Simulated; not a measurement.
System: Si-vacancy pair (Si on one host In site, one In site vacant) in zinc-blende InP (charge state -2). All values below come from PBE, PAW (plane waves to 420 eV).

64-site cell at the relaxed PBE lattice, one k-point at (0.250, 0.250, 0.250), smearing 0.05 eV, spin-restricted, no finite-size correction. Static, classical nuclei. PBE gaps are too small, and in this host the defect's levels may merge with the bands. The charge state is imposed; whether it is stable for some Fermi level was not computed. Forms of the defect that were not tried may lie lower.

Barriers: single points on a 2×2×2 k-point mesh shifted by half a step at the bands' geometries (they differ from the bands' own by up to 0.10 eV, and are uncertain by about as much).

Relaxed starting cell (atoms counted from 1):

```xyz
63
Lattice="11.9200 0.0000 0.0000 0.0000 11.9200 0.0000 0.0000 0.0000 11.9200" Properties=species:S:1:pos:R:3 pbc="T T T"
Si    -0.0478     0.0294     0.0312
In     0.0974     0.0841     5.8959
In     0.0998     5.8962     0.0839
In    -0.0872     5.8931     5.8963
In     5.9677     0.0227     0.0252
In     5.9703     0.0201     5.9418
In     5.9707     5.9402     0.0227
In     5.9417     5.9405     5.9421
P      1.3028     1.6551     4.3094
P      1.3518     1.3514    10.5895
P      1.4750     7.4500     4.4372
P      1.4905     7.4398    10.4320
P      7.5233     1.4915     4.4466
P      7.4721     1.5140    10.4618
P      7.4428     7.4584     4.4709
P      7.4798     7.4807    10.4564
In    -0.0322     2.9485     8.9769
In    -0.0327     8.9740     2.9518
In     0.0227     8.9647     8.9669
In     5.9826     2.9828     2.9856
In     5.9471     2.9722     8.9530
In     5.9473     8.9484     2.9767
In     5.9660     8.9366     8.9391
P      1.3003     4.3068     1.6571
P      1.4753     4.4343     7.4527
P      1.3512    10.5871     1.3539
P      1.4880    10.4311     7.4417
P      7.5233     4.4442     1.4940
P      7.4407     4.4692     7.4624
P      7.4708    10.4587     1.5173
P      7.4796    10.4537     7.4827
In     2.8663     0.1225     3.0336
In     2.9376    -0.0227     8.9799
In     2.8925     5.8799     2.8846
In     2.9683     5.9277     8.9309
In     9.0881     0.0480     2.8854
In     8.9888     0.0489     8.9770
In     9.0091     5.8980     3.0797
In     8.9445     5.9575     8.9504
P      4.4589     1.5012     1.5030
P      4.4404     1.4867     7.4723
P      4.4397     7.4694     1.4898
P      4.4645     7.4483     7.4497
P     10.7699     1.4424     1.4441
P     10.4365     1.4967     7.4271
P     10.4374     7.4251     1.4977
P     10.4414     7.4730     7.4752
In     2.8657     3.0331     0.1263
In     2.8938     2.8818     5.8833
In     2.9385     8.9782    -0.0198
In     2.9662     8.9298     5.9308
In     9.0883     2.8846     0.0495
In     9.0055     3.0787     5.9019
In     8.9886     8.9762     0.0515
In     8.9442     8.9480     5.9597
P      4.4402     4.4585     4.4612
P      4.4361     4.4362    10.4605
P      4.4357    10.4576     4.4388
P      4.4890    10.4426    10.4447
P     10.5646     4.3277     4.3315
P     10.4506     4.4943    10.4607
P     10.4501    10.4588     4.4959
P     10.5873    10.5661    10.5682
```
Cell charge -2.

End state 1 differs by these moves (Å; atoms that move under 0.08 Å are left out):

```json
[
 {"atom": "2", "element": "In", "Δx": "-0.21", "Δy": "-0.21", "Δz": "-0.02"},
 {"atom": "3", "element": "In", "Δx": "-0.12", "Δy": "0.05", "Δz": "-0.07"},
 {"atom": "5", "element": "In", "Δx": "0.09", "Δy": "-0.12", "Δz": "0.10"},
 {"atom": "9", "element": "P", "Δx": "0.14", "Δy": "-0.20", "Δz": "0.17"},
 {"atom": "13", "element": "P", "Δx": "0.03", "Δy": "-0.18", "Δz": "-0.13"},
 {"atom": "18", "element": "In", "Δx": "-0.11", "Δy": "0.08", "Δz": "0.07"},
 {"atom": "20", "element": "In", "Δx": "0.03", "Δy": "-0.07", "Δz": "0.09"},
 {"atom": "22", "element": "In", "Δx": "0.10", "Δy": "0.08", "Δz": "-0.07"},
 {"atom": "24", "element": "P", "Δx": "0.17", "Δy": "0.15", "Δz": "-0.15"},
 {"atom": "30", "element": "P", "Δx": "0.18", "Δy": "0.20", "Δz": "0.23"},
 {"atom": "32", "element": "In", "Δx": "0.08", "Δy": "-0.10", "Δz": "-0.08"},
 {"atom": "34", "element": "In", "Δx": "0.07", "Δy": "0.09", "Δz": "0.09"},
 {"atom": "36", "element": "In", "Δx": "2.78", "Δy": "2.79", "Δz": "-0.02"},
 {"atom": "38", "element": "In", "Δx": "-0.08", "Δy": "0.04", "Δz": "-0.10"},
 {"atom": "44", "element": "P", "Δx": "-0.27", "Δy": "-0.28", "Δz": "-0.06"},
 {"atom": "48", "element": "In", "Δx": "0.08", "Δy": "-0.10", "Δz": "-0.08"},
 {"atom": "49", "element": "In", "Δx": "0.06", "Δy": "0.07", "Δz": "0.07"},
 {"atom": "53", "element": "In", "Δx": "-0.19", "Δy": "-0.20", "Δz": "-0.02"},
 {"atom": "54", "element": "In", "Δx": "-0.10", "Δy": "0.11", "Δz": "0.11"},
 {"atom": "55", "element": "In", "Δx": "0.07", "Δy": "0.05", "Δz": "-0.06"},
 {"atom": "60", "element": "P", "Δx": "-0.15", "Δy": "0.05", "Δz": "0.10"},
 {"atom": "62", "element": "P", "Δx": "-0.24", "Δy": "0.13", "Δz": "-0.19"}
]
```

Q: Predict the forward and backward barriers to end state 1 from PBE, PAW.

A: forward 1.51 eV, backward 1.51 eV; at the saddle point atom 36 has neighbours P at 2.55, P at 2.74, P at 2.82, P at 3.00, P at 3.16 Å. The saddle point's order was not checked.

End state 2 differs by these moves (Å; atoms that move under 0.08 Å are left out):

```
atom  element     Δx     Δy     Δz
----  -------  -----  -----  -----
2          In  -0.18  -0.01   0.15
3          In  -0.13   0.04  -0.09
6          In   0.10   0.10  -0.04
8          In   0.08  -0.05   0.11
9           P   0.16  -0.16   0.19
13          P   0.18   0.22   0.22
17         In  -0.10  -0.10  -0.09
20         In   0.09  -0.07   0.11
21         In   0.06   0.10  -0.07
24          P   0.18   0.17  -0.16
29          P   0.12  -0.16  -0.16
32         In   0.09  -0.07  -0.05
34         In   0.09   0.08   0.12
36         In  -0.20   0.02   0.18
37         In   0.05   0.05  -0.07
39         In  -0.12  -0.08  -0.09
44          P  -0.20  -0.09  -0.06
45          P  -0.19   0.13  -0.15
48         In   0.08  -0.09  -0.08
49         In   0.09   0.10   0.10
52         In  -0.11   0.06  -0.07
53         In   2.87  -0.05  -2.88
60          P  -0.31  -0.07   0.24
```

Q: What is the computed forward and backward barriers to end state 2 (PBE, PAW)?

A: forward 1.87 eV, backward 1.60 eV; at the saddle point atom 53 has neighbours P at 2.48, P at 2.70, P at 2.87, P at 3.09 Å. The saddle point's order was not checked.

End state 3 differs by these moves (Å; atoms that move under 0.08 Å are left out):

```
atom  element     Δx     Δy     Δz
----  -------  -----  -----  -----
1          Si   0.08   0.00  -0.08
2          In  -0.07  -0.06   0.07
4          In   0.11   0.05   0.07
5          In  -0.07   0.06   0.07
7          In  -0.07  -0.05  -0.11
9           P   0.20  -0.15   0.15
10          P   0.10   0.09   0.18
17         In   0.09  -0.07   0.11
20         In  -0.10  -0.10  -0.10
21         In  -0.04   0.11   0.05
24          P   0.36   0.00  -0.36
32         In   0.17   0.00  -0.17
33         In  -0.05   0.07   0.11
35         In   0.12  -0.03   0.07
36         In  -0.10  -0.07   0.05
38         In  -0.07   0.03  -0.12
40          P  -0.15   0.15  -0.21
44          P  -0.18  -0.09  -0.10
48         In  -2.74   0.00   2.74
49         In   0.09   0.10   0.10
52         In  -0.11   0.06  -0.09
53         In  -0.05  -0.10   0.04
57          P  -0.10  -0.11   0.10
60          P  -0.10   0.11   0.10
```

Q: Estimate the forward and backward barriers to end state 3 that PBE, PAW returns for this input.

A: forward 1.46 eV, backward 1.46 eV; at the saddle point atom 48 has neighbours P at 2.44, P at 2.86, 2 P at 2.87, P at 2.90 Å. The saddle point's order was not checked, and it lies on a symmetry element of the cell, where a band can be held.
